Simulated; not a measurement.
The reference is PbTiO$_{3}$ (space group P4mm, No. 99; a = 3.8604 Å, c = 4.2601 Å).

It is then changed as follows: a negative pressure, −2 GPa.

Levels (PAW): PBEsol (420 eV, spin-orbit coupling left out); HSE06 (420 eV, without spin-orbit coupling).

The geometry is relaxed with PBEsol.

| Quantity | Result |
|---|---|
| PBEsol band gap | 1.83 eV |

With HSE06 at the same geometry, the band gap increases by 1.29 eV (1.83 eV → 3.12 eV).

Single points use the geometry relaxed with PBEsol. HSE06 gaps are upper bounds (no full band path). With Pb present, leaving out spin-orbit coupling can change the band edges. Load acts through the strain it causes; cell and atoms are relaxed under it. Stability against distortions was not tested. The final runs are not spin-polarised.
